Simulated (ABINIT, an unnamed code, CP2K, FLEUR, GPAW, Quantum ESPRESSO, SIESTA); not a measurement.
# Code comparison for N2 (P4_2/mnm, 4 atoms in the cell)

Self-consistent single point.

```xyz
4
Lattice="4.1474 0.0000 0.0000 0.0000 4.1474 0.0000 0.0000 0.0000 5.4288" Properties=species:S:1:pos:R:3 pbc="T T T"
N      3.7504     3.7504     0.0000
N      0.3970     0.3970     0.0000
N      2.4707     1.6767     2.7144
N      1.6767     2.4707     2.7144
```

All programs got the same cell, k-point mesh and kind of occupations (some realise fixed ones as a very narrow smearing) (in the unnamed code's words: kpoints.mp_grid.grid = 6 6 4; scf.occupations.method = fixed); potentials, basis and cutoffs are each program's usual ones.

```json
[
 {"code": "SIESTA", "model": "GGA PBEsol, numerical atomic orbitals DZP, PseudoDojo PBEsol standard norm-conserving potentials (rewritten from UPF to PSML)", "pressure (GPa)": "-1.83", "largest force (eV/Å)": "0.681", "gap on the mesh (eV)": "6.768", "k-points": "89", "cutoff": "grid 400 Ry"},
 {"code": "Quantum ESPRESSO", "model": "PBEsol, PseudoDojo standard norm-conserving (PBESOL) pseudopotentials", "pressure (GPa)": "-3.24", "largest force (eV/Å)": "2.707", "gap on the mesh (eV)": "6.748", "k-points": "30", "cutoff": "85 Ry"},
 {"code": "GPAW", "model": "PBEsol, GPAW PAW datasets PBEsol (made by gpaw-setup)", "pressure (GPa)": "–", "largest force (eV/Å)": "3.009", "gap on the mesh (eV)": "6.779", "k-points": "30", "cutoff": "950 eV"},
 {"code": "CP2K", "model": "PBEsol, GPW, DZVP-MOLOPT-SR-GTH basis, GTH-PBE potentials (GTH_POTENTIALS)", "pressure (GPa)": "-0.26", "largest force (eV/Å)": "0.363", "gap on the mesh (eV)": "6.800", "k-points": "76", "cutoff": "grid 400 Ry"},
 {"code": "unnamed code", "model": "PBEsol, PAW files made with PBE", "pressure (GPa)": "-3.95", "largest force (eV/Å)": "3.095", "gap on the mesh (eV)": "6.783", "k-points": "30", "cutoff": "default"},
 {"code": "FLEUR", "model": "PBEsol, all-electron FLAPW (FLEUR), scalar-relativistic valence", "pressure (GPa)": "–", "largest force (eV/Å)": "2.326", "gap on the mesh (eV)": "6.742", "k-points": "30", "cutoff": "Kmax 4.8 1/bohr"},
 {"code": "ABINIT", "model": "PBEsol, norm-conserving pseudopotentials (PseudoDojo nc-sr-04 PBEsol standard)", "pressure (GPa)": "-3.25", "largest force (eV/Å)": "2.707", "gap on the mesh (eV)": "6.748", "k-points": "30", "cutoff": "42 Ha"}
]
```

A dash marks a value that a program does not give, or that is left out as unsure.

Gaps are read on the mesh.

The spread over the programs that give each value: pressure within 3.69 GPa; largest force within 2.732 eV/Å; gap on the mesh within 0.058 eV.

The starting cell comes from a database of computed structures (which also holds hypothetical and non-ambient phases and stackings), without a prior relaxation at this level. Its lattice was rescaled by a random factor within 2.5 % of one. On the unnamed code's run: In the base run, with a pressure of about -4 GPa the cell is away from its equilibrium volume at this level. In the base run, forces exceed 1 eV/Å.

**Question.** Why do the programs differ, and what cannot be compared?

**Answer.** Differences of this kind can come from the potentials, where these differ, and from what each basis and cutoff leave unconverged. The zero of total energies and Fermi levels follows the potentials and each program's conventions, so they are not compared here. SIESTA and CP2K use small atom-centred bases, whose incompleteness enters pressures, forces and empty levels differently from a plane-wave cutoff. FLEUR treats all electrons, but the usual bases taken here (sphere radii, linearisation, local orbitals, empty states) were not tested for convergence, so the values are no reference for the others. The unnamed code's pressure is given at a fixed set of plane waves, as the other plane-wave codes print theirs; with its correction for the finite basis it is -3.73 GPa (the shift of 0.22 GPa shows how far the cutoff is from converged). The pressure of GPAW is left out: its cutoff lies under the one at which its stress was checked. The programs reduce the same mesh by symmetry to different extents, which changes the work and not the result. In the pressure, SIESTA (by 1.42) and CP2K (by 2.98) lie more than 1 GPa from the median of the plane-wave programs.

The unnamed code is a program for electronic structure.

Keys are those of the unnamed code.
